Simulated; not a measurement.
Alloy series in Sn

The parent structure is Sn (space group I4_1/amd, No. 141; a = 5.8862 Å, c = 3.1837 Å).

The other end (x = 1) is Ir (space group I4_1/amd, No. 141; a hypothetical phase, not in the database extracts checked): 15.90 Å³/atom, gap zero; iridium is fcc at ambient conditions, so mixing energies against this end don't show stability against the elements.

Ir replaces a fraction x of Sn; each row is one arrangement (x, atoms in the cell, starting space group or random), fully relaxed.

Level of theory: r2SCAN/PAW, no spin-orbit coupling.

Notes on the quantities. mixing energy: to 0.01 eV only: unlike meshes or grids; against an end that may be hypothetical.

| variant | mixing energy | density |
|---|---|---|
| base | – | 7.15 g/cm³ |
| x(Ir) = 0.25, 8 atoms, P2/m | -0.11 eV/atom | 9.16 g/cm³ |
| x(Ir) = 0.375, 8 atoms, P2 | -0.18 eV/atom | 11.25 g/cm³ |
| x(Ir) = 0.625, 8 atoms, Cm | -0.35 eV/atom | 15.40 g/cm³ |

These are small ordered cells, not random alloys; other orderings at the same x differ. Stability against distortions was not tested. The final runs are not spin-polarised. Sn3Ir has a high density of states at the Fermi level and may be magnetic at this level. In all three alloys the cell and atoms moved so far in relaxation that each is another structure than the parent's.
